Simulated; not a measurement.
The starting structures come from a database of crystals and need not be the phases stable at ambient conditions.

Crystal: GaP (P6_3mc, wurtzite, not sure to be the ambient phase, 4 atoms a cell, 20.2 Å³ an atom); both levels run on this one cell.

Complex bands along the normal of (001) by the program (plane waves, PAW, no spin-orbit coupling). r2SCAN gives a gap of 1.74 eV and a slowest mid-gap decay of 0.122 1/Å.

**Question.** What does PBE give on the same cell, and what does that do to the current through 2 nm?

**Answer.** Gap 1.37 eV, κ = 0.104 1/Å. The mid-gap transmission through 2 nm changes by exp(2 × 20 × (0.122 − 0.104)) = a factor of about 2 against r2SCAN.

The program is an electronic-structure code.
